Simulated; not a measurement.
End structure of NH3 on the 1x1 (10-10) surface of wurtzite ZnO (cut with top plane O + Zn), one in a 2x1 cell, started at the site 'top Zn':

Host crystal: wurtzite ZnO, with a band gap (PBE, scalar-relativistic without spin-orbit coupling).

```yaml
crystal:
  lattice:
    - [6.55898, 0.00000, 0.00000]
    - [0.00000, 5.29379, 0.00000]
    - [0.00000, 0.00000, 28.50000]
  atoms:
    - { symbol: O, position: [0.25000, 0.37743, 0.33452] }
    - { symbol: O, position: [0.75000, 0.37743, 0.33452] }
    - { symbol: Zn, position: [0.25000, 0.03125, 0.34633] }
    - { symbol: Zn, position: [0.75000, 0.03125, 0.34633] }
    - { symbol: O, position: [0.00000, 0.87215, 0.36753] }
    - { symbol: O, position: [0.50000, 0.87215, 0.36753] }
    - { symbol: Zn, position: [0.00000, 0.49479, 0.36289] }
    - { symbol: Zn, position: [0.50000, 0.49479, 0.36289] }
    - { symbol: O, position: [0.00000, 0.37176, 0.43285] }
    - { symbol: O, position: [0.50000, 0.37176, 0.43285] }
    - { symbol: Zn, position: [0.00000, 0.99599, 0.43628] }
    - { symbol: Zn, position: [0.50000, 0.99599, 0.43628] }
    - { symbol: O, position: [0.25000, 0.87015, 0.46746] }
    - { symbol: O, position: [0.75000, 0.87015, 0.46746] }
    - { symbol: Zn, position: [0.25000, 0.49048, 0.46515] }
    - { symbol: Zn, position: [0.75000, 0.49048, 0.46515] }
    - { symbol: O, position: [0.25029, 0.36986, 0.53216] }
    - { symbol: O, position: [0.75043, 0.37218, 0.53282] }
    - { symbol: Zn, position: [0.25020, 0.99111, 0.53445] }
    - { symbol: Zn, position: [0.75034, 0.99273, 0.53452] }
    - { symbol: O, position: [0.00043, 0.87182, 0.56700] }
    - { symbol: O, position: [0.50009, 0.87176, 0.56693] }
    - { symbol: Zn, position: [0.00339, 0.49400, 0.56466] }
    - { symbol: Zn, position: [0.49736, 0.49391, 0.56460] }
    - { symbol: O, position: [0.00423, 0.37331, 0.63249] }
    - { symbol: O, position: [0.49715, 0.37319, 0.63239] }
    - { symbol: Zn, position: [0.00070, 0.99275, 0.63533] }
    - { symbol: Zn, position: [0.50015, 0.99259, 0.63521] }
    - { symbol: O, position: [0.25046, 0.87651, 0.66707] }
    - { symbol: O, position: [0.75032, 0.87582, 0.66586] }
    - { symbol: Zn, position: [0.25073, 0.51377, 0.66616] }
    - { symbol: Zn, position: [0.75060, 0.53044, 0.65070] }
    - { symbol: N, position: [0.25294, 0.28537, 0.72589] }
    - { symbol: H, position: [0.38032, 0.30126, 0.74625] }
    - { symbol: H, position: [0.12915, 0.30214, 0.74735] }
    - { symbol: H, position: [0.25163, 0.10304, 0.71019] }
```

Set-up: 36 atoms, 9.4 Å thick at the start under the adsorbate (thin: gaps and levels are the slab's own); mesh 3x4x1; 0.01 eV smearing; dipole correction on; 16 atoms held, the rest relaxed; no symmetry held; no spin, no spin-orbit, no U, no dispersion correction. At the end it is bonded to Zn. In PBE it is, or lies within 0.03 eV of, the lowest of the starts that converged.

A negative adsorption energy means that the adsorbate is more stable on the surface than in its reference.

Task: Predict the change of the step from the bottom to the top vacuum level, against the clean slab from PBE run with an electronic-structure code.

Result: -2.07 eV

Task: Predict the adsorption energy against NH3(g) from PBE.

Result: -1.03 eV
